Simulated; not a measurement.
Band offset of AlAs/GaAs (111) on Ge by the potential line-up, from a (111) superlattice of 4 double layers of AlAs and 5 of GaAs (both in the zinc blende type), in-plane lattice that of Ge; the cell holds Al4As9Ga5. Offsets are the edge of GaAs less that of AlAs.

Values marked by level come from PBE (plane waves to 420 eV, PAW); HSE06 (plane waves to 420 eV, PAW). Geometries and values that name no level are of the first. Scalar-relativistic, without spin–orbit coupling; PBE gaps are too small against experiment. Its k-point mesh 9×9×1, Fermi–Dirac width 0.01 eV. HSE06 ran on meshes of its own (6×6×2); its edges and gaps are taken over the mesh and over extra points off it, mostly where PBE has its edges.

| quantity (eV) | AlAs | GaAs |
|---|---|---|
| valence edge over the bulk's mean potential (HSE06) | 0.602 | 1.180 |
| conduction edge over the same (HSE06) | 2.702 | 2.123 |

In the superlattice the mean electrostatic potential energy in GaAs lies -0.105 eV against that in AlAs (PBE).

Task: Work out the offsets and the type of alignment.

Result: Valence: 1.180 − (0.602) + (-0.105) = +0.47 eV. Conduction: 2.123 − (2.702) + (-0.105) = -0.68 eV. The junction is type I (straddling).
